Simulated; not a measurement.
A 64-atom cell of Sn on the Si site in silicon, charge 0, off equilibrium (a step of a relaxation). These are PBE, PAW (plane waves to 420 eV) values and carry that method's errors. 2×2×2 shifted k-points, no spin polarisation. The relaxation began from host sites, with small random moves.

```
64
Lattice="10.940 0.000 0.000 0.000 10.940 0.000 0.000 0.000 10.940" Properties=species:S:1:pos:R:3 pbc="T T T"
Sn    -0.037    -0.010    -0.046
Si    -0.016     2.789     2.755
Si     1.368     1.327     1.323
Si     1.376     4.101     4.102
Si     2.790     0.023     2.743
Si     2.691     2.773    -0.015
Si     4.104     1.374     4.108
Si     4.098     4.110     1.366
Si     0.003    -0.007     5.465
Si     0.028     2.695     8.170
Si     1.367     1.360     6.842
Si     1.364     4.095     9.575
Si     2.791    -0.016     8.189
Si     2.737     2.727     5.474
Si     4.111     1.370     9.569
Si     4.101     4.111     6.839
Si     0.005     5.476    -0.004
Si     0.056     8.186     2.745
Si     1.370     6.840     1.359
Si     1.367     9.576     4.094
Si     2.736     5.467     2.727
Si     2.753     8.204    -0.057
Si     4.097     6.839     4.110
Si     4.109     9.578     1.370
Si     0.003     5.462     5.472
Si     0.032     8.195     8.255
Si     1.373     6.835     6.844
Si     1.399     9.622     9.560
Si     2.731     5.469     8.197
Si     2.733     8.199     5.476
Si     4.100     6.837     9.564
Si     4.103     9.569     6.829
Si     5.468    -0.009     0.002
Si     5.478     2.730     2.735
Si     6.846     1.366     1.370
Si     6.840     4.094     4.104
Si     8.177    -0.031     2.692
Si     8.265     2.739    -0.001
Si     9.580     1.366     4.107
Si     9.577     4.100     1.375
Si     5.466    -0.007     5.466
Si     5.467     2.728     8.200
Si     6.840     1.361     6.832
Si     6.832     4.104     9.565
Si     8.171     0.048     8.192
Si     8.203     2.727     5.474
Si     9.617     1.386     9.537
Si     9.573     4.102     6.829
Si     5.473     5.475    -0.007
Si     5.463     8.206     2.741
Si     6.832     6.833     1.362
Si     6.843     9.580     4.102
Si     8.206     5.479     2.737
Si     8.171     8.241    -0.034
Si     9.575     6.838     4.094
Si     9.592     9.600     1.417
Si     5.472     5.479     5.469
Si     5.477     8.209     8.202
Si     6.830     6.839     6.841
Si     6.833     9.573     9.580
Si     8.197     5.470     8.201
Si     8.210     8.212     5.469
Si     9.565     6.841     9.569
Si     9.567     9.580     6.840
```

Which atoms (counted from 1) feel the largest forces, and how much energy is released by the end of this relaxation?


| atom | Fx | Fy | Fz | size (eV/Å) |
|---|---|---|---|---|
| Si3 | 1.28 | 1.95 | 1.97 | 3.05 |
| Si47 | -2.11 | 1.54 | -1.57 | 3.05 |
| Si28 | 1.49 | -1.87 | -1.46 | 2.80 |
| Si56 | -1.40 | -2.11 | 0.83 | 2.66 |
| Si54 | 0.62 | -0.36 | 0.77 | 1.06 |
| Si2 | 0.41 | -0.86 | -0.28 | 1.00 |
Relaxation lowers the energy by 1.29 eV.
